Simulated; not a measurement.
## Hypothetical rock salt GaAs: uniaxial stress, 3 GPa tension along x

Base system: GaAs in the rock salt structure (space group Fm-3m, No. 225; a = 5.329 Å; a hypothetical phase, not in the database extracts checked). Axes: x, y, z lie along the cube axes.

Now apply this change: uniaxial stress, 3 GPa tension along x, with the cell and atoms free to relax against it.

Method: plane-wave PAW DFT at the r2SCAN level (unnamed code 500 eV), spin-orbit coupling left out. Settings: 15×15×15 k-points, 0.05 eV Fermi–Dirac smearing.

The volume per atom goes up by 0.283 Å³ to 19.21 Å³ and the space group goes from Fm-3m (No. 225) to I4/mmm (No. 139). The energy grows by 5.2 meV/atom and the band gap remains zero. The strain response (xx, yy, zz) is (+2.95, −0.71, −0.71) % (rough).

Final structure:

```
GaAs
1.0
    0.00000     2.64593     2.64593
    2.74327     0.00000     2.64593
    2.74327     2.64593     0.00000
As Ga
1 1
Direct
  0.00000   0.00000   0.00000
  0.50000   0.50000   0.50000
```

Without a gap, meshes like the base's 15×15×15 leave anisotropic stresses uncertain by several tenths of a GPa, and small strain energies with them. Beyond what the load breaks, stability against distortions was not tested. All final runs are without spin polarisation.
